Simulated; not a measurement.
Zinc-blende BaO (model structure): properties by level of theory

| level (code) | equilibrium lattice constant a (Å) | formation enthalpy (eV/atom) |
|---|---|---|
| LDA | 5.796 | -2.741 |
| PBE | 5.952 | -2.483 |
| PBEsol | 5.861 | -2.531 |
| HSE06 | 5.913 | -2.503 |

Caveats: hybrids on metals are sensitive to the k mesh and can open a false gap (HSE06). The program's density-functional and Hartree–Fock values are scalar-relativistic unless marked +SOC, with PAW data made under PBE.

Static lattice: no zero-point or thermal effects.

A model structure was made by putting elements into a prototype or built by hand; it is no filed structure, need not be a known phase, and can be a saddle point held by its symmetry.

The program is a quantum-chemistry and plane-wave code.
